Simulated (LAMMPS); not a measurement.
Simulation of Cu (fcc), a cell 115 Å long along the (001) normal (6076 atoms) with 68 % of it melted and the whole then held at 1220 K and zero normal pressure.

Method: classical MD, pair style meam, file AlSiMgCuFe.meam (LAMMPS).

```yaml
interface speed (growth positive): -18.6 ± 0.8 m/s
direction: the crystal melts back
cost: roughly 70 core-minutes
```

Potential: file AlSiMgCuFe.meam of the LAMMPS distribution; its header cites Jelinek, Groh, Horstemeyer, Houze, Kim, Wagner, Moitra and Baskes, Phys Rev B, 85, 245102 (2012).

Uncertainties are statistical and leave out the potential's own error.

| t (ps) | crystalline share |
|---|---|
| 0.000 | 0.323 |
| 2.000 | 0.332 |
| 4.000 | 0.322 |
| 6.000 | 0.320 |
| 8.000 | 0.312 |
| 10.00 | 0.296 |
| 12.00 | 0.279 |
| 14.00 | 0.281 |
| 16.00 | 0.283 |
| 18.00 | 0.273 |
| 20.00 | 0.263 |
| 22.00 | 0.264 |
| 24.00 | 0.258 |
| 26.00 | 0.248 |
| 28.00 | 0.234 |
| 30.00 | 0.218 |
| 32.00 | 0.209 |
| 34.00 | 0.202 |
| 36.00 | 0.203 |
| 38.00 | 0.218 |
| 40.00 | 0.200 |
| 42.00 | 0.201 |
| 44.00 | 0.199 |
| 46.00 | 0.185 |
| 48.00 | 0.178 |
| 50.00 | 0.177 |
| 52.00 | 0.166 |
| 54.00 | 0.166 |
| 56.00 | 0.164 |
| 58.00 | 0.139 |
| 60.00 | 0.127 |
| 62.00 | 0.116 |
| 64.00 | 0.114 |
| 66.00 | 0.104 |
| 68.00 | 0.102 |
| 70.00 | 0.112 |
| 72.00 | 0.110 |
| 74.00 | 0.097 |
| 76.00 | 0.087 |
| 78.00 | 0.066 |
